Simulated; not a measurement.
## GaP: energy against volume

GaP (zinc blende, F-43m, 20.249 Å³/atom at rest, cube axes along x, y and z) under an equal strain ε along all three axes. r2SCAN in a plane-wave DFT program (PAW, default set), 500 eV, 10×10×10 Γ-centred mesh, Fermi-Dirac smearing 0.05 eV; ions are relaxed within the symmetry of each cell.

Here V stands for volume and E for E less E0.

| volume (Å³/atom) | E less E0 (meV/atom) | pressure (GPa) |
|---|---|---|
| 19.059 | 21.41 | 6.08 |
| 19.352 | 11.85 | 4.40 |
| 19.648 | 5.18 | 2.83 |
| 19.947 | 1.28 | 1.37 |
| 20.249 | 0.00 | 0.00 |
| 20.555 | 1.22 | -1.27 |
| 20.863 | 4.82 | -2.45 |
| 21.174 | 10.66 | -3.55 |
| 21.489 | 18.63 | -4.57 |
| 22.127 | ? | ? |

Using the third-order Birch-Murnaghan form, a cubic in V^(-2/3), estimate the missing E at V = 22.127 from the other rows, showing the fit.

With u = V^(-2/3) - 0.135, the rows have u = 0.005152, 0.003734, 0.002337, 0.000961, -0.000394, -0.001733, -0.003048, -0.004343, -0.005623. Least squares gives E = 0.113 + 549.0·u + 689982·u² + 1155184·u³. Residuals (row less fit): -0.004, 0.007, 0.001, 0.001, -0.004, -0.008, 0.003, 0.012, -0.007; standard error 0.008 (degrees of freedom: 5). Its minimum lies at u = -0.000398, so V0 = (0.134602)^(-3/2) = 20.25. There d²E/du² = 1377000 and d³E/du³ = 6931000, so B0 = (4/9) × 20.25^(-7/3) × 1377000 × 0.160218 = 87.7 GPa (the last factor turns the table's units into GPa). At the withheld row, u = -0.008122, so E = 0.113 + 549.0 × (-0.008122) + 689982 × (-0.008122)² + 1155184 × (-0.008122)³ = 40.551 meV/atom. The calculation gives 40.55 meV/atom, which the fit meets to the printed digits. The row lies outside the fitted rows, so this is an extrapolation. From the scatter of the fitted rows alone, a prediction at this place has a standard error of 0.032 meV/atom, so the miss is 0.0 times that.

Other structures, which can take over under pressure, weren't tried. Rows are the converged runs of the series near zero and its far end; series whose fitted rows scatter by over a few per cent of the range, as at a crossing or softening among them, aren't shown in this form.
